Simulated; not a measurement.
System: LaGaO3 (Imma, No. 74, 10 atoms in the cell; start mp-556983; a measured phase of this formula has another space group). Method: PBEsol+SOC (plane waves, PAW).

The run printed, among other lines:

```
Crystal: 10 atoms, lattice volume = 116.910 Å³
Basis set: ecut = 520 eV, 3139 PW (Γ), exchange–correlation on 90×90×90 points (8 copies of the dense FFT grid, shifted against one another)
Bands: 104, of which v1, the nominal top of the filled ones, is band 84 counted from 1 (83 counted from 0)
Symmetry: 8 space group operations + 8 with time reversal
k-points: 95 of 512
Initial density: superposition of atomic densities (chi_scale 0.1, normalization cell, long waves kept (reshape's long-wave potential 0.00 eV rms))
Functional: x = pbesol(κ = 0.804, μ = 0.12345679012345678), c = pbesol(β = 0.046)
spin=Noncollinear: Resta preconditioning applied to the charge; magnetization (m_x, m_y, m_z) channels mix plain (no charge-response kernel on spin).
SCF 1 converged in 12 iterations: F = -23196.968081 eV  dr2 = 3.26e-10
SCF converged after 12 iterations
Free energy (F): -23196.968081 eV
Internal energy: -23196.968081 eV  (E = F + TS)
E sigma→0 (E₀):  -23196.968081 eV
Fermi energy:    12.998912 eV
--- Forces (eV/Å), atoms counted from 1 ---
  atom   1  La     0.00000000     0.00000000    -0.00008255
  atom   2  La    -0.00000000    -0.00000000     0.00008255
  atom   3  Ga     0.00000000    -0.00000000     0.00000000
  atom   4  Ga     0.00000000    -0.00000000    -0.00000000
  atom   5  O     -0.00000000    -0.00170865     0.00000000
  atom   6  O      0.00000000     0.00170865     0.00000000
  atom   7  O      0.00000000     0.00170865    -0.00000000
  atom   8  O     -0.00000000    -0.00170865     0.00000000
  atom   9  O      0.00000000    -0.00000000    -0.00159986
  atom  10  O     -0.00000000     0.00000000     0.00159986
--- Stress (GPa, compression-positive) ---
       -0.003636       0.000000       0.000000
        0.000000      -0.004562      -0.000000
        0.000000      -0.000000      -0.008287
  P = ⅓ Tr σ = -0.0055 GPa (-0.055 kbar)
```

Question: Write an input file that could have produced this run (the log leaves some choices open).

Answer: This is not unique; one that fits is 
Input:
```yaml
crystal:
  lattice:
    - [-2.7331247807, 3.8669980278, 2.7654128755]
    - [2.7331247807, -3.8669980278, 2.7654128755]
    - [2.7331247807, 3.8669980278, -2.7654128755]
  atoms:
    - { symbol: La, position: [0.7570577567, 0.0070577567, 0.75] }
    - { symbol: La, position: [0.2429422433, 0.9929422433, 0.25] }
    - { symbol: Ga, position: [0.0, 0.5, 0.5] }
    - { symbol: Ga, position: [0.5, 0.5, 0.0] }
    - { symbol: O, position: [0.2071862875, 0.0, 0.7071862875] }
    - { symbol: O, position: [0.7928137125, 0.0, 0.2928137125] }
    - { symbol: O, position: [0.7928137125, 0.5, 0.7928137125] }
    - { symbol: O, position: [0.2071862875, 0.5, 0.2071862875] }
    - { symbol: O, position: [0.6722391978, 0.4222391978, 0.25] }
    - { symbol: O, position: [0.3277608022, 0.5777608022, 0.75] }
basis:
  ecutwfc: 520
  ecutrho_ratio: 4
  xc_grid: 2
kpoints:
  mp_grid: { grid: [8, 8, 8] }
hamiltonian:
  xc: pbesol
  dispersion: none
  pseudopotentials: { kind: paw }
scf:
  occupations: { method: fermi_dirac, width: 0.01 }
  convergence: { dr2_threshold: 0.000000001 }
output:
  forces: true
  stress: true
  eigenvalues: true
magnetization:
  noncollinear: true
  spin_orbit: true
```

The PAW data were made under PBE.

Computing time: roughly 9 core-minutes.

A start named mp-… is a Materials Project structure, which need not be a measured phase.

The program is a code for electronic structure.
